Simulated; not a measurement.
Starting structure for the (0001) surface of Bi2Se3 in its 1x1 cell (cut with top plane Se, bottom plane Se), relaxed from an ideal cut (the real face may reconstruct), outermost plane spacing 2.49 Å in the ideal cut (one of several cuts of this face), with 2 Se a cell over the bulk's ratio, from a spin-polarised start.

```
CELL_PARAMETERS angstrom
      4.14440     0.00000     0.00000
     -2.07220     3.58915     0.00000
      0.00000     0.00000    28.00000
ATOMIC_POSITIONS crystal
  Se 0.33333 0.66667 0.28619
  Se 0.00000 0.00000 0.37522
  Bi 0.66667 0.33333 0.43138
  Se 0.33333 0.66667 0.50000
  Bi 0.00000 0.00000 0.56862
  Se 0.66667 0.33333 0.62478
  Se 0.33333 0.66667 0.71381
```

The numbers are results of PBE with D3(BJ) dispersion (plane waves to 420 eV, PAW), not measurements.

Slab: 7 atoms, Bi2Se5, 12.0 Å thick at the start; k 7x7x1, smearing 0.025 eV, dipole-corrected; all atoms relaxed; start symmetry kept, larger cells not searched; spin-polarised from one start with parallel moments (other orders not tried), no spin-orbit, no U.

### Question
Which atoms move most when this structure relaxes, how far, and what energy is gained?

### Answer
the energy falls by 0.98 eV; 6 Se–Se bonds formed. The run ends with a moment of 0.0 μB a cell, a value that depends on the mesh. Moves over a fifth of the largest (Å, atoms counted from 1):

```csv
atom,Δx,Δy,Δz
Se1,0.00,0.00,1.09
Se7,0.00,0.00,-1.09
```

Path of the relaxation:

```
step  E − E_final (eV)  largest force component (eV/Å)
----  ----------------  ------------------------------
1                0.977                           0.417
2                0.893                           0.360
4                0.574                           0.269
5                0.431                           0.399
6                0.134                           0.501
7                0.044                           0.281
9                0.000                           0.017
10               0.000                           0.017
```
